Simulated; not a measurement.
A periodic model of liquid or glassy (it is in mid-quench) Si₂₄Al₆Y₆O₄₈N₁₂: The frame is taken from the quench, at a set temperature of 2247 K (mean kinetic temperature of the ramp that ends there 2770 K), run with the CHGNet potential and a short-range wall. O and N atoms were pushed apart under 1.9 Å during the dynamics, to hinder bonds among them. The volume is set by the preparation, not predicted. It is a model cell: composition and starting density were chosen by hand, and all elements were melted together. The stretch lasted under a few ps.

```
AlYN2O8Si4
1.0
   10.61570     0.00000     0.00000
    0.00000    10.61570     0.00000
    0.00000     0.00000    10.61570
Si Al Y O N
24 6 6 48 12
Direct
  0.62178   0.07007   0.82671
  0.23616   0.21263   0.15214
  0.73415   0.35303   0.41454
  0.23811   0.68934   0.08477
  0.33380   0.92969   0.12786
  0.15807   0.01389   0.33332
  0.69142   0.25955   0.64568
  0.84546   0.13079   0.05631
  0.01645   0.91974   0.68851
  0.62621   0.73947   0.37790
  0.37194   0.70155   0.50606
  0.14481   0.61577   0.86053
  0.41535   0.49061   0.93653
  0.20121   0.07243   0.65906
  0.79649   0.88186   0.85533
  0.85879   0.39273   0.10014
  0.16640   0.44844   0.35228
  0.05337   0.66998   0.28324
  0.48172   0.09680   0.05751
  0.87313   0.62799   0.94454
  0.60738   0.09798   0.49840
  0.06058   0.35815   0.94066
  0.71139   0.05827   0.28079
  0.36016   0.98697   0.45150
  0.58140   0.90497   0.63337
  0.88502   0.72987   0.46593
  0.78951   0.56831   0.26889
  0.29612   0.24195   0.87646
  0.11903   0.72101   0.57824
  0.93950   0.06376   0.88440
  0.68421   0.60139   0.66679
  0.37914   0.86593   0.78413
  0.01790   0.30810   0.63250
  0.35090   0.39999   0.60709
  0.45306   0.51369   0.28549
  0.59797   0.73435   0.06800
  0.46366   0.70677   0.39112
  0.06160   0.51726   0.25412
  0.99921   0.42626   0.06216
  0.36408   0.69246   0.17325
  0.19690   0.25827   0.66565
  0.94418   0.91397   0.83125
  0.03381   0.93605   0.38628
  0.80015   0.29269   0.56167
  0.81749   0.05368   0.18902
  0.36143   0.38849   0.83893
  0.10422   0.41749   0.48789
  0.51556   0.01365   0.74879
  0.82482   0.56521   0.44900
  0.15870   0.68346   0.73284
  0.09366   0.47825   0.84457
  0.14965   0.13046   0.23848
  0.04170   0.69660   0.42925
  0.23967   0.32564   0.28883
  0.47937   0.07881   0.43830
  0.89501   0.69170   0.26219
  0.38700   0.40620   0.07077
  0.59206   0.89888   0.90842
  0.66369   0.89562   0.28344
  0.69647   0.00328   0.56645
  0.52821   0.17216   0.91221
  0.22707   0.83919   0.02455
  0.47925   0.92967   0.07750
  0.11224   0.70425   0.14777
  0.81797   0.59978   0.81809
  0.39823   0.59345   0.63053
  0.83113   0.54443   0.07593
  0.02215   0.09119   0.69802
  0.81478   0.78396   0.98313
  0.23708   0.75288   0.48336
  0.76175   0.15256   0.76311
  0.99209   0.25040   0.85638
  0.29363   0.52309   0.42512
  0.30533   0.07725   0.77681
  0.70188   0.83208   0.72411
  0.15606   0.91827   0.67561
  0.52548   0.59842   0.92743
  0.58693   0.38754   0.39846
  0.57474   0.11296   0.19107
  0.02038   0.66871   0.91406
  0.55840   0.19496   0.58978
  0.98063   0.07467   0.04469
  0.66239   0.40678   0.69195
  0.81024   0.26512   0.02814
  0.32660   0.10132   0.08560
  0.28334   0.59963   0.95925
  0.76454   0.04988   0.94654
  0.30335   0.92017   0.28575
  0.62961   0.62583   0.24351
  0.40525   0.88481   0.56355
  0.18694   0.25962   0.99461
  0.68110   0.75669   0.50749
  0.79835   0.39343   0.24999
  0.70786   0.19453   0.39687
  0.21689   0.07097   0.49703
  0.96082   0.79119   0.62667
```

Method: PBE, scalar-relativistic without spin-orbit coupling (plane waves to 420 eV, PAW). Sampling: the zone centre alone; Fermi-Dirac width 0.1 eV; no spin polarisation.

Task: What static pressure (without the ions' kinetic part) does the frame have on this sampling and cutoff?

Result: 5.94 GPa

Task: Give the DFT forces beside those of the CHGNet potential, and the mean absolute difference of the components.

Result: 
```tsv
atom	Fx	Fy	Fz	Fx CHGNet	Fy CHGNet	Fz CHGNet
Si1	5.60	1.19	7.33	4.83	0.72	6.30
Si2	-1.05	3.72	-2.09	-0.87	4.01	-1.55
Si3	0.96	-1.19	-4.75	1.26	-0.37	-4.12
Si4	6.95	1.29	-2.47	6.73	1.55	-2.35
Si5	-2.36	-0.25	0.30	-2.39	-0.49	-0.34
Si6	-2.41	-3.17	2.99	-1.58	-2.53	3.00
Si7	-2.91	0.21	7.06	-3.56	-0.10	6.69
Si8	-1.92	-6.01	4.69	-1.41	-5.59	4.76
Si9	-7.03	0.06	-1.28	-6.86	1.03	-0.44
Si10	-3.45	0.81	-9.16	-3.41	0.69	-9.02
Si11	0.04	0.49	3.25	-0.12	0.01	3.42
Si12	3.32	-0.82	1.63	3.28	-0.35	1.70
Si13	-2.05	1.26	5.62	-2.09	1.11	5.22
Si14	-1.17	2.60	-1.11	-1.15	2.59	-0.75
Si15	-7.18	-1.67	3.00	-6.89	-1.34	1.74
Si16	-2.52	-0.60	4.23	-2.08	-0.31	3.94
Si17	0.14	-1.20	0.33	0.01	-0.96	0.40
Si18	-4.48	-0.20	-2.55	-4.21	-1.02	-2.73
Si19	4.78	-0.21	2.27	4.12	-0.02	1.69
Si20	1.91	3.95	3.97	2.21	3.56	3.77
Si21	5.93	1.52	-5.47	5.34	0.47	-4.61
Si22	2.80	-2.42	0.22	2.29	-1.68	0.16
Si23	-6.68	0.99	1.60	-6.74	0.71	1.51
Si24	-2.23	-0.23	-1.98	-2.64	-0.16	-1.42
Al25	2.52	-1.57	-2.48	1.61	-1.44	-2.25
Al26	-2.39	0.67	1.15	-2.26	0.46	1.18
Al27	0.20	-1.25	0.82	0.36	-1.43	0.83
Al28	1.32	-2.38	-1.22	1.47	-2.35	-1.69
Al29	-2.97	1.17	1.04	-2.89	0.76	1.26
Al30	1.91	5.52	-1.06	1.87	5.01	-1.34
Y31	0.70	0.84	-0.26	0.81	0.83	-0.30
Y32	-1.43	0.41	1.66	-1.32	0.22	1.50
Y33	-2.37	0.04	0.58	-2.27	0.08	0.32
Y34	-0.03	-0.37	-0.56	-0.32	-0.44	-0.56
Y35	0.55	-1.07	-2.34	0.18	-0.91	-1.93
Y36	-0.32	2.09	-0.88	-0.56	1.58	-0.80
O37	2.03	-0.38	-0.80	2.39	-0.33	-0.79
O38	3.07	-1.45	3.07	3.03	-1.48	3.41
O39	2.30	-2.04	-1.40	2.37	-2.39	-1.51
O40	0.33	-0.77	-0.31	0.26	-0.72	-0.35
O41	3.00	-0.89	1.29	2.80	-1.02	1.35
O42	1.71	-1.12	-1.01	1.64	-1.03	-0.70
O43	1.72	1.32	-1.78	1.73	1.14	-1.67
O44	6.28	2.98	-4.08	6.10	2.72	-4.29
O45	3.60	1.23	-2.30	3.23	1.27	-1.99
O46	0.72	-0.57	-4.21	0.66	-0.47	-3.90
O47	-0.76	-0.59	0.78	-0.66	-0.66	0.50
O48	-2.23	-1.33	-5.31	-1.64	-1.34	-4.95
O49	-0.96	-1.40	0.96	-1.22	-0.91	0.83
O50	2.40	0.31	-2.43	2.38	0.43	-2.23
O51	-0.71	-5.62	-1.75	-0.43	-5.74	-1.31
O52	-2.30	-1.13	0.83	-2.48	-1.69	1.17
O53	1.29	-1.53	0.66	1.55	-1.17	0.49
O54	0.63	0.61	-1.89	0.65	0.53	-1.95
O55	-4.03	-1.62	-3.48	-3.84	-1.38	-3.44
O56	1.52	1.93	0.38	1.39	2.06	0.32
O57	2.55	1.36	0.03	2.54	1.50	0.23
O58	1.09	-0.42	-0.63	1.26	-0.08	-0.58
O59	-0.24	-0.20	1.64	-0.14	-0.47	1.55
O60	-0.19	-0.81	-0.30	-0.05	-0.62	-0.14
O61	-0.87	-1.15	2.44	-0.68	-1.08	2.64
O62	3.31	2.68	0.48	3.36	2.31	0.25
O63	-1.50	-0.30	0.43	-1.38	0.07	0.28
O64	-4.10	0.67	3.40	-4.34	0.80	3.59
O65	-2.21	-1.98	-3.72	-2.69	-1.83	-3.73
O66	0.95	2.09	-1.23	0.84	2.40	-1.45
O67	-2.28	2.46	-2.84	-2.07	2.47	-2.96
O68	0.64	-2.22	-0.61	0.27	-2.89	-0.27
O69	-0.59	-2.07	-1.11	-0.35	-1.63	-0.76
O70	0.92	0.05	-0.69	0.77	0.07	-0.76
O71	-4.72	1.99	-3.54	-4.15	2.04	-3.24
O72	-1.02	1.02	-1.12	-1.18	0.62	-0.62
O73	0.43	-0.51	-0.98	0.29	-0.22	-1.37
O74	-1.53	0.72	0.53	-1.47	0.83	0.71
O75	2.90	-0.71	2.63	2.49	-0.48	2.93
O76	7.85	-0.54	1.06	7.78	-0.67	0.72
O77	0.48	-0.91	-0.75	0.65	-1.02	-0.52
O78	-1.68	2.63	1.38	-1.70	2.57	1.08
O79	-0.33	0.62	-2.20	-0.04	0.65	-1.83
O80	-3.00	1.94	3.25	-3.25	1.88	3.64
O81	-0.89	6.60	6.52	-0.47	6.12	6.36
O82	2.97	-0.05	-1.98	3.05	0.04	-2.10
O83	-1.67	-1.32	0.31	-1.45	-1.60	0.50
O84	-1.23	6.09	-0.20	-1.41	6.21	-0.23
N85	1.80	-1.55	-0.18	2.24	-2.00	-0.32
N86	-3.17	0.85	-2.36	-3.18	0.67	-2.32
N87	-0.13	-3.60	-3.21	-0.18	-3.65	-3.41
N88	-1.45	2.78	3.01	-1.47	2.83	2.97
N89	0.42	2.00	1.87	0.46	2.26	2.26
N90	2.58	-3.41	3.20	2.89	-2.81	2.60
N91	-2.41	1.98	2.41	-2.39	1.83	2.55
N92	2.86	0.14	6.12	2.90	0.32	5.42
N93	0.51	0.17	1.57	0.46	-0.23	1.71
N94	-1.05	-7.55	-2.07	-0.58	-7.39	-2.67
N95	2.91	-0.82	-1.65	2.83	-0.78	-2.38
N96	-1.21	-0.88	-2.25	-1.16	-0.79	-2.53
```
(forces in eV/Å)
Mean absolute difference 0.247 eV/Å against an r.m.s. DFT component of 2.62 eV/Å.
